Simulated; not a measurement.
Results of PBE0 form with 10 % exact exchange (PAW) for MgS (F-43m, No. 216; start mp-13032; metastable phase).

Settings: plane-wave cutoff 460 eV, 8×8×8 k mesh, Fermi–Dirac smearing 0.01 eV, scalar-relativistic PAW data made under PBE.

The cell is the one relaxed with PBEsol. Conventional cell: a = 5.6518 Å, b = 5.6518 Å, c = 5.6518 Å, α = 90.00°, β = 90.00°, γ = 90.00°.

```xyz
2
Lattice="0.0000 2.8259 2.8259 2.8259 0.0000 2.8259 2.8259 2.8259 0.0000" Properties=species:S:1:pos:R:3 pbc="T T T"
Mg     0.0000     0.0000     0.0000
S      1.4129     1.4129     1.4129
```

Problem. List the 5 lowest band energies at Γ above −25 eV (eV, relative to the valence band maximum), grouping those that round alike.

Solution. At Γ: -11.77, 0.00 (×3), 4.18.

Note: cell and atoms aren't relaxed at this level (pressure 0.9 GPa).

A start named mp-… is a Materials Project structure, which can be a computed phase never made.

The program is a code for electronic structure.
